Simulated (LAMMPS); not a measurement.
SiC (zinc blende) at 1300 K and zero pressure, started from the crystal, with several potentials, in cells of their own sizes.

Models:
- MEAM SiC.meam: classical MD, pair style meam, file SiC.meam (LAMMPS)
- SiC.edip: classical MD, pair style edip/multi, file SiC.edip (LAMMPS)
- SiC.gw: classical MD, pair style gw, file SiC.gw (LAMMPS)
- SiC.vashishta: classical MD, pair style vashishta, file SiC.vashishta (LAMMPS); P. Vashishta, R. K. Kalia, A. Nakano, and J. P. Rino. J. Appl. Phys. 101, 103515 (2007).
- SiCGe.tersoff-Si(D)-C: classical MD, pair style tersoff, file SiCGe.tersoff (SiCGe.tersoff-Si(D)-C) (LAMMPS); Tersoff, Phys Rev B, 39, 5566 (1989)
- SiC_1994.tersoff: classical MD, pair style tersoff, file SiC_1994.tersoff (LAMMPS); Tersoff, Phys Rev B, 49, 16349 (1994)
- SiC_Erhart-Albe.tersoff: classical MD, pair style tersoff, file SiC_Erhart-Albe.tersoff (LAMMPS); Erhart and Albe, Phys Rev B, 71, 035211 (2005)

```
potential                                              state                    volume  first peak of g(r), C-Si  coordination number of C by Si  mean phonon frequency  rough cost (ms per atom and simulated ps)
-----------------------  -----------------------------------  ------------------------  ------------------------  ------------------------------  ---------------------  -----------------------------------------
SiC.edip                 crystal; no diffusion seen in 30 ps  10.5759 ± 0.0008 Å³/atom       1.90 Å, height 10.2        4.00 (counted to 2.78 Å)               19.7 THz                                    3 to 10
MEAM SiC.meam            crystal; no diffusion seen in 21 ps  10.8020 ± 0.0009 Å³/atom       1.91 Å, height 13.3        4.00 (counted to 2.70 Å)               25.9 THz                                    3 to 10
SiC.gw                   crystal; no diffusion seen in 30 ps    10.459 ± 0.001 Å³/atom        1.89 Å, height 9.1        4.00 (counted to 2.58 Å)               17.0 THz                                   10 to 30
SiCGe.tersoff-Si(D)-C    crystal; no diffusion seen in 30 ps  10.6948 ± 0.0008 Å³/atom       1.90 Å, height 10.3        4.00 (counted to 2.70 Å)               22.0 THz                                    3 to 10
SiC_1994.tersoff         crystal; no diffusion seen in 30 ps  10.5192 ± 0.0005 Å³/atom       1.89 Å, height 10.9        4.00 (counted to 2.70 Å)               24.1 THz                                    3 to 10
SiC_Erhart-Albe.tersoff  crystal; no diffusion seen in 30 ps  10.7531 ± 0.0006 Å³/atom       1.90 Å, height 10.0        4.00 (counted to 2.70 Å)               20.7 THz                                    3 to 10
SiC.vashishta            crystal; no diffusion seen in 30 ps  10.7620 ± 0.0007 Å³/atom        1.89 Å, height 9.0        4.00 (counted to 2.78 Å)               17.7 THz                                   10 to 30
```

Costs are rough: whole-run CPU time with set-up and analysis, from shared machines, in bands a factor of about three wide.

Caution (all rows): a run this short can hold a crystal over, or a liquid under, the potential's own melting point, which these runs don't give.

States go by the mean squared displacement: a species diffuses where it passes 1.5 Å², still rises and gives D over 1e-6 cm²/s; a crystal has left its structure where atoms lie 0.35 Å off their sites on average or a cubic box changes its shape by 3 %, or the axial ratios of another lie 8 % off the starting cell's, which the potential's own relaxation can also do.

The ± values are statistical; the model's systematic error is not in them.
